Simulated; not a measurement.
# Response to strain in MnAlGe

The reference is MnAlGe (space group P4/nmm, No. 129; ferromagnetic).

```
MnAlGe
1.0
    3.84953     0.00000     0.00000
    0.00000     3.84953     0.00000
    0.00000     0.00000     5.82148
Mn Al Ge
2 2 2
Direct
  0.50000   0.50000   0.00000
  0.00000   0.00000   0.00000
  0.00000   0.50000   0.70641
  0.50000   0.00000   0.29359
  0.50000   0.00000   0.72636
  0.00000   0.50000   0.27364
```

Cartesian axes are those of the cell as printed.

Strains are applied to the cell and any free atomic positions relax; under biaxial strain the out-of-plane vector relaxes too; under stress the whole cell relaxes.

All numbers come from PBEsol, no SOC.

| change | largest site moment | shortest interatomic distance | space group |
|---|---|---|---|
| base | 1.73 μB | 2.498 Å | P4/nmm (No. 129) |
| biaxial strain +4.81 %, plane normal [001], relaxed out of plane | 1.54 μB | [?] | P4/nmm (No. 129) |
| uniaxial strain ε_xx = −2.38 % | 1.73 μB | [?] | Pmmn (No. 59) |
| uniaxial stress, 1 GPa compression along z | 1.71 μB | [?] | P4/nmm (No. 129) |

### Question
Some entries are withheld; estimate them.

### Answer

- biaxial strain +4.81 %, plane normal [001], relaxed out of plane, shortest interatomic distance: 2.518 Å
- uniaxial strain ε_xx = −2.38 %, shortest interatomic distance: 2.470 Å
- uniaxial stress, 1 GPa compression along z, shortest interatomic distance: 2.495 Å

The magnetic state is the one reached from the starting moments; the real material's order can differ, and small cells can't hold many antiferromagnetic ones. Without a gap, meshes like the base's 12×12×8 leave anisotropic stresses uncertain by several tenths of a GPa, and small strain energies with them. Beyond what the load breaks, stability against distortions was not tested.
